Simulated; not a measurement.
Functionals compared on a Cu slab with (111) faces (9 atoms a cell, 9 planes), at the in-plane lattice given, in the program (plane waves, PAW). The structure was relaxed with PBE; the other rows are single points on it. Cutoff 420 eV (500 eV for r2SCAN).

End structure:

```xyz
9
Lattice="2.5562 0.0000 0.0000 1.2781 2.2137 0.0000 0.0000 0.0000 34.0000" Properties=species:S:1:pos:R:3 pbc="T T T"
Cu     1.2781     0.7379     7.9597
Cu     2.5562     1.4758    10.0426
Cu     0.0000     0.0000    12.1411
Cu     1.2781     0.7379    14.2446
Cu     2.5562     1.4758    16.3485
Cu     0.0000     0.0000    18.4524
Cu     1.2781     0.7379    20.5559
Cu     2.5562     1.4758    22.6544
Cu     0.0000     0.0000    24.7373
```

Slab: 9 atoms; k 15x15x1, smearing 0.1 eV, dipole-corrected; all atoms relaxed; symmetry of the start imposed; no spin, no spin-orbit, no U.

| functional | work function of the top face (eV) | rough cost of the single point |
|---|---|---|
| PBE | 4.80 | – |
| r2SCAN | … | about 2.2 core-minutes (a rough figure) |

Task: Complete the blanks.

Result: 
- r2SCAN, work function of the top face (eV): 4.83

The program is an electronic-structure code.
